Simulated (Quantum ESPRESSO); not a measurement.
Quantum ESPRESSO run on a (110) slab of Mo3Si (cut from a parent of space group no. 223; 16 atoms in the cell): self-consistent single point.

Method of the run: PBE-D3(0), GBRV 1.5 ultrasoft (PBE) pseudopotentials (plane waves; Quantum ESPRESSO 7.5).

```xyz
16
Lattice="4.8382 0.0000 0.0000 0.0000 6.8422 0.0000 0.0000 0.0000 16.0511" Properties=species:S:1:pos:R:3 pbc="T T T"
Si     2.4191     2.5179     6.7289
Si     0.0000     5.9390     6.7289
Si     2.4191     5.9390    10.1867
Si     0.0000     2.5179    10.1867
Mo     2.4191     6.7942     5.8645
Mo     0.0000     3.3731     7.5934
Mo     0.0000     1.6626     5.8645
Mo     2.4191     5.0837     7.5934
Mo     1.2095     4.2284     5.0000
Mo     3.6286     4.2284     5.0000
Mo     2.4191     3.3731     9.3222
Mo     0.0000     6.7942    11.0511
Mo     0.0000     5.0837     9.3222
Mo     2.4191     1.6626    11.0511
Mo     1.2095     0.8073     8.4578
Mo     3.6286     0.8073     8.4578
```

Reference input (self-consistent single point, DFT, PBE, plane waves, GBRV 1.5 ultrasoft (PBE) pseudopotentials): ecutwfc = 40 Ry; ecutrho = 320 Ry; occupations = smearing; smearing = cold; degauss = 0.0073499 Ry; mixing_mode = local-TF; potentials = {Si: si_pbe_v1.uspp.F.UPF, Mo: mo_pbe_v1.uspp.F.UPF}; K_POINTS = automatic 4 3 1 0 0 0; tefield = true; dipfield = true; edir = 3; emaxpos = 0.97. This run's input differs from it in these lines:

```diff
@@ -21,2 +21,5 @@
  degauss = 0.0073499
+ vdw_corr = 'grimme-d3'
+ dftd3_version = 3
+ dftd3_threebody = .false.
  edir = 3
```

Output (repeated stretches shortened):

```
     Self-consistent Calculation

     iteration #  1     ecut=    40.00 Ry     beta= 0.20

     negative rho (up, down):  1.026E-04 0.000E+00

     Adding external electric field

     Computed dipole along edir(3) :
        Dipole                0.0250 Ry au,          0.0636 Debye
        Dipole field          0.0001 Ry au,

        Potential amp.       -0.0051 Ry
        Total length         28.8156 bohr

     total energy              =   -1710.69927638 Ry
     estimated scf accuracy    <       7.86268751 Ry

     iteration #  2     ecut=    40.00 Ry     beta= 0.20

     negative rho (up, down):  3.330E-07 0.000E+00

   [... lines left out ...]
        Dipole field          0.0014 Ry au,

        Potential amp.       -0.0789 Ry
        Total length         28.8156 bohr

     total energy              =   -1710.17157573 Ry
     estimated scf accuracy    <          3.0E-10 Ry

     iteration # 33     ecut=    40.00 Ry     beta= 0.20

     negative rho (up, down):  1.813E-03 0.000E+00

     Adding external electric field

     Computed dipole along edir(3) :
        Dipole                0.3904 Ry au,          0.9922 Debye
        Dipole field          0.0014 Ry au,

        Potential amp.       -0.0788 Ry
        Total length         28.8156 bohr
     End of self-consistent calculation

     the Fermi energy is     6.4828 ev

!    total energy              =   -1710.17157573 Ry
     estimated scf accuracy    <          5.8E-11 Ry
     smearing contrib. (-TS)   =      -0.00010247 Ry
     internal energy E=F+TS    =   -1710.17147325 Ry

     DFT-D3 Dispersion         =      -0.35028357 Ry
     electric field correction =       0.00053407 Ry

     convergence has been achieved in  33 iterations

     negative rho (up, down):  1.813E-03 0.000E+00

     Forces acting on atoms (cartesian axes, Ry/au):

     atom    1 type  1   force =    -0.00000000   -0.01010511   -0.03122657
     atom    2 type  1   force =     0.00000000    0.01010610   -0.03123482
     atom    3 type  1   force =    -0.00000000    0.01616900    0.01701061
   [... lines left out ...]
     atom   13 type  2   force =     0.00000001    0.05385933    0.04667945
     atom   14 type  2   force =     0.00000001   -0.04735579   -0.07145212
     atom   15 type  2   force =    -0.00000212   -0.00001732    0.00267730
     atom   16 type  2   force =     0.00000211   -0.00001731    0.00267730

     Total force =     0.202824     Total SCF correction =     0.000033

   JOB DONE.
```

The run converged in 33 iterations. Against the reference run the largest force goes from 2.085 to 2.204 eV/Å.

The starting cell has typed, rounded lattice constants, without a prior relaxation at this level. The slab is cut from that crystal, and its faces are unrelaxed. Its lattice was rescaled in the plane by a random factor within 2.5 % of one. Spin polarisation is off. Forces in this geometry exceed 1 eV/Å.

Cost on one core of a shared machine: roughly 10 min.
